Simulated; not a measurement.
Consider ZrIr3 in the Cu3Au type structure (space group Pm-3m, No. 221; relaxed with 0.1 eV smearing).

```
ZrIr3
1.0
    3.93386     0.00000     0.00000
    0.00000     3.93386     0.00000
    0.00000     0.00000     3.93386
Zr Ir
1 3
Direct
  0.00000   0.00000   0.00000
  0.50000   0.50000   0.00000
  0.00000   0.50000   0.50000
  0.50000   0.00000   0.50000
```

Cartesian axes are those of the cell as printed.

The values are results of PBEsol, no spin-orbit coupling, not measurements.

For the base:

The shortest interatomic distance comes out as 2.782 Å.

The change: compressive biaxial strain of 3.82 % in the plane normal to [110], as in epitaxy on a mismatched substrate; the out-of-plane cell vector and the atoms relax.

Question: How does this affect the out-of-plane strain?

Answer: The out-of-plane strain comes out as +2.89 %.

Question: What happens to the energy relative to the base?

Answer: The energy grows by 94 meV/atom.

Question: What does the calculation give for the in-plane stress after the change?

Answer: The mean in-plane stress (compression positive) comes out as +27.0 GPa.

Question: Estimate the effect on the shortest interatomic distance.

Answer: The shortest interatomic distance decreases by 0.1063 Å to 2.675 Å.

Whether these cells are dynamically stable was not tested. The final runs are not spin-polarised.
